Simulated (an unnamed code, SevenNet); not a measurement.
# How the equilibrium volume per atom of NiAs-type CoSb moves with the method

No measured value is used here.

Question: Put these levels in order of the equilibrium volume per atom that they give for NiAs-type CoSb, smallest first: PBEsol (unnamed code), SevenNet-l3i5 (SevenNet), r²SCAN (unnamed code).

Answer: PBEsol (16.21 Å³/atom), r²SCAN (16.53 Å³/atom), SevenNet-l3i5 (16.95 Å³/atom)

The crystal itself was run without spin with PBEsol, r²SCAN. Cutoffs differ between the levels. The unnamed code's density-functional and Hartree–Fock values are scalar-relativistic unless marked +SOC, with PAW data made under PBE.

Machine-learned potentials (SevenNet-l3i5) are trained on DFT data, which may include these solids.
